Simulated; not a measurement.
A 46-atom cell of Se vacancy + Se vacancy (second shell) in monolayer 1H WSe2, charge 0, off equilibrium (a step of a relaxation). Level of theory: PBE, PAW (plane waves to 420 eV). 3×3×1 Γ-centred k-points, no spin polarisation. The relaxation began from host sites, with small random moves.

```
46
Lattice="13.281 0.000 0.000 -6.640 11.502 0.000 0.000 0.000 20.000" Properties=species:S:1:pos:R:3 pbc="T T T"
W      0.004     1.862    10.025
W     -1.654     4.796    10.005
Se     0.007     3.893    11.683
Se     0.024     3.813     8.373
W     -3.314     7.661    10.001
Se    -1.666     6.714    11.682
Se    -1.669     6.710     8.319
W     -4.929    10.525    10.026
Se    -3.293     9.596    11.626
Se    -3.328     9.606     8.377
W      3.272     1.948    10.018
Se     4.929     0.987    11.666
Se     4.939     0.936     8.284
W      1.700     4.827     9.972
Se     3.287     3.802    11.717
Se     3.359     3.800     8.291
W      0.000     7.666    10.009
Se     1.651     6.710    11.678
Se     1.653     6.714     8.318
W     -1.714    10.522    10.016
Se     0.002     9.578    11.684
Se     0.005     9.578     8.326
W      6.632     1.914     9.999
Se     8.296     0.951    11.679
Se     8.299     0.950     8.324
W      4.985     4.792     9.992
Se     6.648     3.838    11.675
Se     6.642     3.829     8.314
W      3.326     7.665    10.006
Se     4.980     6.710    11.687
Se     4.975     6.716     8.325
W      1.668    10.540    10.000
Se     3.317     9.581    11.671
Se     3.325     9.588     8.329
W      9.964     1.921     9.992
Se    11.622     0.903    11.655
Se    11.622     1.018     8.330
W      8.302     4.787    10.007
Se     9.962     3.842    11.676
Se     9.952     3.832     8.319
W      6.635     7.675    10.002
Se     8.294     6.711    11.672
Se     8.306     6.707     8.329
W      4.929    10.526    10.025
Se     6.662     9.640    11.686
Se     6.690     9.582     8.355
```

Question: Which atoms (counted from 1) feel the largest forces, and how much energy is released by the end of this relaxation?

Answer: 
```json
[
 {"atom": "W8", "Fx": "-1.02", "Fy": "2.43", "Fz": "-0.20", "size (eV/Å)": "2.64"},
 {"atom": "W44", "Fx": "1.68", "Fy": "0.51", "Fz": "-1.10", "size (eV/Å)": "2.07"},
 {"atom": "W11", "Fx": "-1.10", "Fy": "-1.42", "Fz": "-0.52", "size (eV/Å)": "1.87"},
 {"atom": "W20", "Fx": "1.20", "Fy": "1.22", "Fz": "-0.56", "size (eV/Å)": "1.80"},
 {"atom": "W1", "Fx": "1.78", "Fy": "0.03", "Fz": "0.12", "size (eV/Å)": "1.78"},
 {"atom": "Se9", "Fx": "-0.70", "Fy": "-0.25", "Fz": "1.59", "size (eV/Å)": "1.75"}
]
```
Relaxation lowers the energy by 1.68 eV.
